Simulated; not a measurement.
Band structure of a (001) slab of GaN (cut from a parent of space group no. 186; 8 atoms in the cell).

```yaml
crystal:
  lattice:
    - [3.21208, 0.00000, 0.00000]
    - [-1.60604, 2.78174, 0.00000]
    - [0.00000, 0.00000, 23.82650]
  atoms:
    - { symbol: Ga, position: [0.00000, 0.00000, 0.59621] }
    - { symbol: Ga, position: [0.00000, 0.00000, 0.37638] }
    - { symbol: Ga, position: [0.66667, 0.33333, 0.48637] }
    - { symbol: Ga, position: [0.33333, 0.66667, 0.70621] }
    - { symbol: N, position: [0.00000, 0.00000, 0.51363] }
    - { symbol: N, position: [0.00000, 0.00000, 0.29379] }
    - { symbol: N, position: [0.66667, 0.33333, 0.40420] }
    - { symbol: N, position: [0.33333, 0.66667, 0.62404] }
```

Method: PBE, PAW files (plane waves).

Settings: basis.ecutwfc = 420 eV; kpoints.mp_grid.grid = 6 6 1; hamiltonian.xc = pbe; hamiltonian.pseudopotentials = {kind: paw} (the program's default PAW files); scf.occupations.method = cold; scf.occupations.width = 0.05 eV; kpoints.band_path.path = [[0.0, 0.0, 0.0], [0.5, 0.0, 0.0], [0.33333333, 0.33333333, 0.0], [0.0, 0.0, 0.0]]; kpoints.band_path.npoints = 16.

The starting cell was generated: these elements placed on a structure prototype, without a prior relaxation; it need not be a known phase or ordering of this composition. The slab is cut from that crystal, and its faces are unrelaxed. Its lattice was rescaled in the plane by a random factor within 2.5 % of one. Spin polarisation is off, though cut faces can carry moments; the slab shows no gap. The two faces of this cut differ, and no dipole correction was used.

Levels in eV from the Fermi level, bands 33 to 40:
```json
[
 {"point": "Γ", "33": "-0.75", "34": "-0.75", "35": "-0.73", "36": "0.76", "37": "0.76", "38": "1.26", "39": "2.72", "40": "3.55"},
 {"point": "M", "33": "-1.92", "34": "-1.33", "35": "-1.32", "36": "-1.00", "37": "-0.84", "38": "0.38", "39": "3.28", "40": "4.00"},
 {"point": "K", "33": "-2.78", "34": "-0.81", "35": "-0.74", "36": "-0.64", "37": "-0.45", "38": "0.30", "39": "0.36", "40": "5.24"}
]
```

Bands cross the Fermi level along this path, so the cell is metallic at this level.

Keys are those of the program.
